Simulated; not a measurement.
CdI2: response to strain

The reference is CdI2 in the CdI2 type structure (space group P-3m1, No. 164; a = 4.242 Å, c = 6.822 Å; layered, stacked along the Cartesian z axis). Axes: x lies along a and z along c of the hexagonal cell.

Strains are applied to the cell and any free atomic positions relax; under biaxial strain the out-of-plane vector relaxes too.

Calculations: PBE-D3(BJ) (plane waves to 420 eV, PAW, without spin-orbit coupling).

```tsv
biaxial strain, plane normal [001], relaxed out of plane (%)	out-of-plane strain (%)
0	0.00
0.5	-0.37
1	-0.80
1.5	-1.22
2	?
2.5	-2.04
3	-2.46
```

Q: Fit ε⊥ = −νε + γε² (strains in %) to the rows shown and predict the withheld row.

A: Least squares on the printed values gives ν = 0.79 (the biaxial Poisson response) and γ = -0.011 (largest residual 0.03 %); this predicts -1.62 %, and the run gives -1.64 %, 0.02 lower.

Stability against distortions was not tested.

The program is a quantum-chemistry and plane-wave code.
